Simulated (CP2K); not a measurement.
CP2K run on HfBe2 (P6/mmm, 3 atoms in the cell): self-consistent single point

Method: LDA (Pade form), GPW, DZVP-MOLOPT-SR-GTH basis, GTH-PADE potentials (GTH_POTENTIALS) (CP2K 2026.2).

This input was run:

```
&GLOBAL
  PROJECT run
  RUN_TYPE ENERGY_FORCE
  PRINT_LEVEL MEDIUM
&END GLOBAL
&FORCE_EVAL
  METHOD Quickstep
  STRESS_TENSOR ANALYTICAL
  &DFT
    BASIS_SET_FILE_NAME BASIS_MOLOPT
    POTENTIAL_FILE_NAME GTH_POTENTIALS
    &QS
      METHOD GPW
      EPS_DEFAULT 1E-10
    &END QS
    &MGRID
      CUTOFF 600
      REL_CUTOFF 40
      NGRIDS 5
    &END MGRID
    &SCF
      SCF_GUESS ATOMIC
      EPS_SCF 1E-7
      MAX_SCF 100
      ADDED_MOS 5
      &DIAGONALIZATION
        ALGORITHM STANDARD
      &END DIAGONALIZATION
      &MIXING
        METHOD BROYDEN_MIXING
        ALPHA 0.3
        NBUFFER 12
        BETA 1.5
      &END MIXING
      &SMEAR ON
        METHOD GAUSSIAN
        SIGMA [eV] 0.05
      &END SMEAR
    &END SCF
    &KPOINTS
      SCHEME MONKHORST-PACK 10 10 10
      GAMMA_CENTERED T
    &END KPOINTS
    &XC
      &XC_FUNCTIONAL PADE
      &END XC_FUNCTIONAL
    &END XC
    &PRINT
      &MO
        EIGENVALUES T
        OCCUPATION_NUMBERS T
        NDIGITS 8
        FILENAME mo
        &EACH
          QS_SCF 0
        &END EACH
        ADD_LAST NUMERIC
      &END MO
      &MULLIKEN ON
      &END MULLIKEN
    &END PRINT
  &END DFT
  &SUBSYS
    &CELL
      ABC 3.77950000 3.77949999 3.16996000
      ALPHA_BETA_GAMMA 90.00000000 90.00000000 120.00000010
      PERIODIC XYZ
    &END CELL
    &COORD
      SCALED
      Hf       0.00000000     0.00000000     0.00000000
      Be       0.33333300     0.66666700     0.50000000
      Be       0.66666700     0.33333300     0.50000000
    &END COORD
    &KIND Hf
      BASIS_SET DZVP-MOLOPT-SR-GTH
      POTENTIAL GTH-PADE-q12
    &END KIND
    &KIND Be
      BASIS_SET DZVP-MOLOPT-SR-GTH
      POTENTIAL GTH-PADE-q4
    &END KIND
  &END SUBSYS
  &PRINT
    &FORCES ON
    &END FORCES
    &STRESS_TENSOR ON
    &END STRESS_TENSOR
  &END PRINT
&END FORCE_EVAL
```

Output, abridged:

```
 GLOBAL| Method name                                                        CP2K
 GLOBAL| Project name                                                        run
 GLOBAL| Run type                                                   ENERGY_FORCE

 CELL| Volume [angstrom^3]:                                            39.215081
 CELL| Vector a [angstrom]:       3.780     0.000     0.000   |a| =     3.779500
 CELL| Vector b [angstrom]:      -1.890     3.273     0.000   |b| =     3.779500
 CELL| Vector c [angstrom]:       0.000     0.000     3.170   |c| =     3.169960
 CELL| Angle (b,c), alpha [degree]:                                    90.000000
 CELL| Angle (a,c), beta  [degree]:                                    90.000000
 CELL| Angle (a,b), gamma [degree]:                                   120.000000
 CELL| Numerically orthorhombic:                                              NO
 CELL| Periodicity                                                           XYZ

 DFT| Spin restricted Kohn-Sham (RKS) calculation                            RKS
 DFT| Multiplicity                                                             1
 DFT| Number of spin states                                                    1
 DFT| Charge                                                                   0
 DFT| XC density smoothing                                                  NONE
 DFT| XC derivatives                                                          PW

 QS| Method:                                                                 GPW
 QS| Density plane wave grid type                        NON-SPHERICAL FULLSPACE
 QS| Number of grid levels:                                                    5
 QS| Density cutoff [a.u.]:                                                300.0
 QS| Multi grid cutoff [a.u.]: 1) grid level                               300.0
   [... lines left out ...]
 BRILLOUIN| Wavefunction type                                            COMPLEX
 BRILLOUIN| List of Kpoints [2 Pi/Bohr]                                      504
 BRILLOUIN| Number           Weight            X              Y              Z
 BRILLOUIN|     1           0.00200       -0.40000       -0.40000       -0.40000
 BRILLOUIN|     2           0.00200       -0.40000       -0.40000       -0.30000
 BRILLOUIN|     3           0.00200       -0.40000       -0.40000       -0.20000
   [... 501 lines left out ...]
 *******************************************************************************

 Extrapolation method: initial_guess

 Re-scaling the density matrix to get the right number of electrons
                  # Electrons              Trace(P)               Scaling factor
                           20                20.000                        1.000

 Number of electrons:                                                         20
 Number of occupied orbitals:                                                 10
 Number of molecular orbitals:                                                15

 Number of orbital functions:                                                 38
 Number of independent orbital functions:                                     38
 SCF WAVEFUNCTION OPTIMIZATION

  Step     Update method      Time    Convergence         Total energy    Change
     1 NoMix/Diag. 0.30E+00      -     1.05128728       -79.4459759741 -7.94E+01
     2 Broy./Diag. 0.30E+00      -     0.02455570       -78.3480409933  1.10E+00
     3 Broy./Diag. 0.30E+00      -     0.08416092       -78.6888545101 -3.41E-01
     4 Broy./Diag. 0.30E+00      -     0.00965961       -78.5924063792  9.64E-02
     5 Broy./Diag. 0.30E+00      -     0.00635336       -78.6117853299 -1.94E-02
     6 Broy./Diag. 0.30E+00      -     0.00151464       -78.6058144707  5.97E-03
     7 Broy./Diag. 0.30E+00      -     0.00051981       -78.6089497614 -3.14E-03
   [... 4 lines left out ...]
    12 Broy./Diag. 0.30E+00      -     0.00000132       -78.6096876712 -1.40E-05
    13 Broy./Diag. 0.30E+00      -     0.00000103       -78.6096920981 -4.43E-06
    14 Broy./Diag. 0.30E+00      -     0.00000018       -78.6096941444 -2.05E-06
    15 Broy./Diag. 0.30E+00      -     0.00000011       -78.6096953596 -1.22E-06
    16 Broy./Diag. 0.30E+00      -     0.00000003       -78.6096958619 -5.02E-07
  *** SCF run converged in    16 steps ***

  Electronic density on regular grids:        -19.9999999991        0.0000000009
  Core density on regular grids:               19.9999999979       -0.0000000021
  Total charge density on r-space grids:       -0.0000000012
  Total charge density g-space grids:          -0.0000000012

  Overlap energy of the core charge distribution:               0.00000000000134
  Self energy of the core charge distribution:               -100.31414793189776
  Core Hamiltonian energy:                                     16.62462515386309
  Hartree energy:                                              16.47051469368302
  Exchange-correlation energy:                                -11.39059114574986
  Smearing free energy correction:                             -0.00009663181132
  Fermi energy:                                                 0.27903482236177

  Total energy:                                               -78.60969586191204
  Total energy (extrapolated to sigma->0):                    -78.60964754600639

                     Mulliken Population Analysis

 #  Atom  Element  Kind  Atomic population                           Net charge
       1     Hf       1         12.199956                             -0.199956
       2     Be       2          3.900022                              0.099978
       3     Be       2          3.900022                              0.099978
 # Total charge                             20.000000                 -0.000000

 ENERGY| Total FORCE_EVAL ( QS ) energy [hartree]            -78.609696106621755

 FORCES| Atomic forces [hartree/bohr]
 FORCES|   Atom     x               y               z               |f|
 FORCES|      1  1.68270647E-14  2.76697986E-09  2.15745997E-13   2.76697987E-09
 FORCES|      2  3.99704704E-07 -2.27579084E-07  2.63936592E-16   4.59952269E-07
 FORCES|      3 -3.99704617E-07  2.24812130E-07  5.50777370E-16   4.58589440E-07
 FORCES| Sum     1.03933884E-13  2.64544159E-14  2.16560711E-13
 FORCES| Total atomic force                                       2.41662223E-13

 STRESS| Analytical stress tensor [bar]
 STRESS|                        x                   y                   z
 STRESS|      x       -8.74568894982E+04   6.19784786577E-01   1.69275265400E-08
 STRESS|      y        6.19784786577E-01  -8.74560666076E+04  -1.39023878255E-08
 STRESS|      z        1.69275265400E-08  -1.39023878255E-08  -9.12862075652E+04
 STRESS| 1/3 Trace                                            -8.87330545570E+04
```

The run converged in 16 iterations.

The starting cell comes from a database of computed structures (which also holds hypothetical and non-ambient phases and stackings), without a prior relaxation at this level. Values carry the incompleteness of an atom-centred basis. With a pressure of about -9 GPa the cell is away from its equilibrium volume at this level.

Cost on one core of a shared machine: roughly 2 min.
